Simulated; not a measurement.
A geometry from early in the relaxation of a Mo slab with (100) faces (9 atoms a cell, 9 planes), at the in-plane lattice given.

```xyz
9
Lattice="3.1500 0.0000 0.0000 0.0000 3.1500 0.0000 0.0000 0.0000 30.0000" Properties=species:S:1:pos:R:3 pbc="T T T"
Mo     0.0000     0.0000     8.0960
Mo     1.5750     1.5750     9.5086
Mo     0.0000     0.0000    11.1342
Mo     1.5750     1.5750    12.7233
Mo     0.0000     0.0000    14.3000
Mo     1.5750     1.5750    15.8767
Mo     0.0000     0.0000    17.4658
Mo     1.5750     1.5750    19.0914
Mo     0.0000     0.0000    20.5040
```

Set-up: 9 atoms; mesh 9x9x1; 0.1 eV smearing; dipole correction on; one frame; start symmetry kept, larger cells not searched; no spin, no spin-orbit, no U.

### Question
Which of the free atoms feel forces over three tenths of the largest in PBE run with an electronic-structure code, and what are they?

### Answer


| atom | Fx (eV/Å) | Fy | Fz |
|---|---|---|---|
| Mo4 | 0.00 | 0.00 | -0.15 |
| Mo6 | 0.00 | 0.00 | 0.15 |
| Mo1 | 0.00 | 0.00 | 0.13 |
| Mo9 | 0.00 | 0.00 | -0.13 |
| Mo2 | 0.00 | 0.00 | -0.07 |
| Mo8 | 0.00 | 0.00 | 0.07 |
